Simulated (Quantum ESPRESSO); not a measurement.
Checking a run of Quantum ESPRESSO on SiO2 (I2_12_12_1, 12 atoms in the cell). The aim is a self-consistent single point with DFT, LDA (PZ), plane waves, GBRV 1.5 ultrasoft (LDA) pseudopotentials.

Cell that was meant: a = 8.1750 Å, b = 8.1750 Å, c = 8.1750 Å, α = 150.61°, β = 147.66°, γ = 44.27°.

Part of the input:

```fortran
 ibrav = 0
 nat = 12
 ntyp = 2
 ecutwfc = 20
 ecutrho = 100
 occupations = 'smearing'
 smearing = 'fd'
 degauss = 0.000734986
```

Output, abridged:

```
     Message from routine setup:
     using ibrav=0 with symmetry is DISCOURAGED, use correct ibrav instead
     G-vector sticks info
   [... lines left out ...]
        k(    1) = (   0.0000000   0.0000000   0.0000000), wk =   0.0160000
        k(    2) = (   0.3941450   0.3590319   0.0000000), wk =   0.0640000
        k(    3) = (   0.7882899   0.7180639   0.0000000), wk =   0.0640000
   [... 24 lines left out ...]

     Dense  grid:    16333 G-vectors     FFT dimensions: (  50,  50,  50)

     Smooth grid:    11639 G-vectors     FFT dimensions: (  48,  48,  48)

     Initial potential from superposition of free atoms

     starting charge      63.9976, renormalised to      64.0000
     Self-consistent Calculation

     iteration #  1     ecut=    20.00 Ry     beta= 0.30

     total energy              =    -296.13827578 Ry
     estimated scf accuracy    <       1.82182325 Ry

     iteration #  2     ecut=    20.00 Ry     beta= 0.30

     total energy              =    -296.21042562 Ry
     estimated scf accuracy    <       0.28546960 Ry

     iteration #  3     ecut=    20.00 Ry     beta= 0.30

     total energy              =    -296.21520461 Ry
     estimated scf accuracy    <       0.05856382 Ry

   [... 7 blocks of this kind left out ...]

     iteration # 11     ecut=    20.00 Ry     beta= 0.30

     total energy              =    -296.21792565 Ry
     estimated scf accuracy    <          1.7E-09 Ry

     iteration # 12     ecut=    20.00 Ry     beta= 0.30
     End of self-consistent calculation

     the Fermi energy is     5.3920 ev

!    total energy              =    -296.21792586 Ry
     estimated scf accuracy    <          6.2E-10 Ry
     smearing contrib. (-TS)   =       0.00000000 Ry
     internal energy E=F+TS    =    -296.21792586 Ry

     convergence has been achieved in  12 iterations

     Forces acting on atoms (cartesian axes, Ry/au):

     atom    1 type  1   force =     0.00000000    0.00000000    0.00845142
     atom    2 type  1   force =     0.00000000    0.00000000   -0.00845142
     atom    3 type  1   force =     0.00000000    0.00000000   -0.00295138
     atom    4 type  1   force =     0.00000000   -0.00000000    0.00295138
   [... lines left out ...]

     Total force =     0.110038     Total SCF correction =     0.000087

          total   stress  (Ry/bohr**3)                   (kbar)     P=     -944.03
  -0.00637848  -0.00000000  -0.00000000         -938.31       -0.00       -0.00
  -0.00000000  -0.00647221  -0.00000000           -0.00     -952.10       -0.00
  -0.00000000   0.00000000  -0.00640152           -0.00        0.00     -941.70

   JOB DONE.
```

Q: Is this run sound? If not, what is wrong?

A: The run is not sound. The fault is an energy in the wrong unit. A bare number is read in the key's own unit, and eV, Ry (13.6 eV) and Ha (27.2 eV) lie far apart, so the setting ends up far from the one that was meant. To fix it, convert the value to the unit that the key expects. The run converged in 12 iterations without an error; against the sound input the free energy rises by 2.06 eV/atom, the pressure goes from 6.57 to -94.40 GPa, the largest force goes from 0.725 to 1.025 eV/Å and the gap on the mesh goes from 5.623 to 5.351 eV.

The sound input it was made from differs as follows (other fixes are possible):
```diff
- ecutwfc = 20
- ecutrho = 100
+ ecutwfc = 40
+ ecutrho = 200
```

With that input, the run converged in 12 iterations: free energy E − TS -4054.9263 eV; top of the valence band (on the code's own zero) 2.60 eV; gap on the k-point mesh 5.62 eV; pressure 6.57 GPa; largest force (vector length) 0.725 eV/Å (DFT, LDA (PZ), plane waves, GBRV 1.5 ultrasoft (LDA) pseudopotentials).

On the sound input: the starting cell comes from a database of computed structures (which also holds hypothetical and non-ambient phases and stackings), without a prior relaxation at this level. Its lattice was rescaled by a random factor within 2.5 % of one. With a pressure of about 7 GPa the cell is away from its equilibrium volume at this level.
